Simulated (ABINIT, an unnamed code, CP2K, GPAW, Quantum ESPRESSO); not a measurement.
## One structure in several programs: Sc (P6_3/mmc, 4 atoms in the cell)

Self-consistent single point.

```
CELL_PARAMETERS angstrom
      3.21901     0.00000     0.00000
     -1.60950     2.78774     0.00000
      0.00000     0.00000    10.35717
ATOMIC_POSITIONS crystal
  Sc 0.00000 0.00000 0.00000
  Sc 0.00000 0.00000 0.50000
  Sc 0.33333 0.66667 0.25000
  Sc 0.66667 0.33333 0.75000
```

Shared settings, as the unnamed code writes them: kpoints.mp_grid.grid = 8 8 3; scf.occupations.method = fermi_dirac; scf.occupations.width = 0.05 eV. Potentials and cutoffs stand in the table.

| code | model | pressure (GPa) | cutoff |
|---|---|---|---|
| unnamed code | LDA (PW92), PAW files made with PBE | -2.08 | 420 eV |
| Quantum ESPRESSO | LDA (PZ), GBRV 1.5 ultrasoft (LDA) pseudopotentials | -2.09 | 50 Ry |
| GPAW | LDA (Perdew-Wang 92), GPAW PAW datasets LDA (gpaw-data 1.0.1) | -2.01 | 850 eV |
| ABINIT | LDA (PW92), PAW (JTH v2.0 LDA PAW) | -2.03 | 30 Ha |
| CP2K | LDA (Pade form), GPW, DZVP-MOLOPT-SR-GTH basis, GTH-PADE potentials (GTH_POTENTIALS) | -1.28 | grid 600 Ry |

The spread over the programs that give each value: pressure within 0.81 GPa.

CP2K uses small atom-centred bases, whose incompleteness enters pressures, forces and empty levels differently from a plane-wave cutoff. The unnamed code's pressure is given at a fixed set of plane waves, as the other plane-wave codes print theirs. The same LDA comes in different parametrisations, which differ slightly.

The starting cell was generated: these elements placed on a structure prototype, without a prior relaxation; it need not be a known phase or ordering of this composition. Its lattice was rescaled by a random factor within 2.5 % of one.

Left out of this page: Elk and FLEUR (not drawn, or without a comparable value).

Keys are those of the unnamed code.
